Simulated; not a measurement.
# CH3 on the 1x1 (111) surface of fcc Cu, one in a 2x2 cell, started at the site 'bridge Cu-Cu (span 2.6 Å)'

Calculation: r2SCAN, at the PBE geometry and the start's symmetry (plane waves to 500 eV, PAW).

Model: 20-atom slab, 6.2 Å thick at the start under the adsorbate (thin: gaps and levels are the slab's own), 6x6x1 mesh, Fermi-Dirac 0.1 eV, dipole correction, single point; no symmetry held, on the structure that PBE left; spin-polarised, no spin-orbit, no U, no dispersion correction. The starting moment vanished. The program's check for a lower electronic state was not made. At the end it is bonded to 2 Cu. In PBE it is, or lies within 0.03 eV of, the lowest of the starts that converged; the order may differ at this level.

The adsorption energy against CH4(g) − ½ H2(g) at the same level is 1.05 eV and the work function of the top face is 4.02 eV. The change of the work function comes out as -0.78 eV and the change of the step from the bottom to the top vacuum level, against the clean slab is -0.81 eV. The height of the binding atom over the mean of the host atoms within 0.3 Å of the top one is 1.888 Å, the magnetic moment of the cell is 0.00 μB and the nearest host atoms of the binding atom is Cu at 2.11 Å, Cu at 2.26 Å, Cu at 2.97 Å. The cost comes out as around 25 core-minutes (rough).

A negative adsorption energy means that the adsorbate is more stable on the surface than in its reference.
